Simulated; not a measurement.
## GaSe, response to strain

Start from GaSe in the beta-GaS type structure (space group P6_3/mmc, No. 194; layered, stacked along the Cartesian z axis).

```
GaSe
1.0
    3.75358     0.00000     0.00000
   -1.87679     3.25069     0.00000
    0.00000     0.00000    16.11790
Ga Se
4 4
Direct
  0.33333   0.66667   0.17457
  0.66667   0.33333   0.67457
  0.66667   0.33333   0.82543
  0.33333   0.66667   0.32543
  0.33333   0.66667   0.60270
  0.66667   0.33333   0.10270
  0.66667   0.33333   0.39730
  0.33333   0.66667   0.89730
```

Cartesian axes are those of the cell as printed.

Strains are applied to the cell and any free atomic positions relax; under biaxial strain the out-of-plane vector relaxes too.

Computed with r2SCAN+rVV10, no spin-orbit coupling.

| change | shortest interatomic distance | hole mass | ratio −ε⊥/ε∥ | electron mass |
|---|---|---|---|---|
| base | 2.431 Å | 0.12 mₑ along c, 1.8 mₑ across (at Γ) | – | 0.15 mₑ along c, 0.14 mₑ across (at Γ) |
| biaxial strain +1.47 %, plane normal [001], relaxed out of plane | 2.434 Å | 0.11 mₑ out of plane, 1.5 mₑ in plane (at Γ) | 0.56 | 0.13 mₑ (at Γ) |
| biaxial strain +4.43 %, plane normal [001], relaxed out of plane | 2.439 Å | 0.064 mₑ out of plane, 1.6 mₑ in plane (at Γ) | 0.58 | 0.072 mₑ out of plane, 0.12 mₑ in plane (at Γ) |
| biaxial strain +4.59 %, plane normal [001], relaxed out of plane | 2.439 Å | 0.061 mₑ out of plane, 1.7 mₑ in plane (at Γ) | 0.58 | 0.069 mₑ out of plane, 0.12 mₑ in plane (at Γ) |

The levels and masses belong to the bands next to the band gap. Masses are band curvatures over ±0.01 Å⁻¹ around the edge. No phonon test of stability was made.
